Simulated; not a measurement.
Band offset of CdS/CdSe (10-10) on CdSe by the potential line-up, from a (10-10) superlattice of 5 layers of CdS and 3 of CdSe (both in the wurtzite type), in-plane lattice that of CdSe; the cell holds Cd16S10Se6. Offsets are the edge of CdSe less that of CdS.

Values marked by level come from PBE (plane waves to 420 eV, PAW); r2SCAN (plane waves to 500 eV, PAW); HSE06 (plane waves to 420 eV, PAW); HSE06 with spin-orbit coupling (plane waves to 420 eV, PAW). Geometries and values that name no level are of the first. Values not marked SOC have no spin–orbit coupling; PBE gaps are too small against experiment. Its k-point mesh 6×4×1, Fermi–Dirac width 0.01 eV. HSE06 ran on meshes of its own (4×3×1, 4×3×3, 4×3×2); its edges and gaps are taken over the mesh and over extra points off it, mostly where PBE has its edges.

| quantity (eV) | CdS, strained in the plane to CdSe | CdSe |
|---|---|---|
| valence edge over the bulk's mean potential (PBE) | 0.722 | 0.344 |
| conduction edge over the same (PBE) | 1.487 | 0.887 |

In the superlattice the mean electrostatic potential energy in CdSe lies +0.593 eV against that in CdS (PBE).

### Question
Work out the offsets.

### Answer
Valence: 0.344 − (0.722) + (+0.593) = +0.215 eV. Conduction: 0.887 − (1.487) + (+0.593) = -0.007 eV.
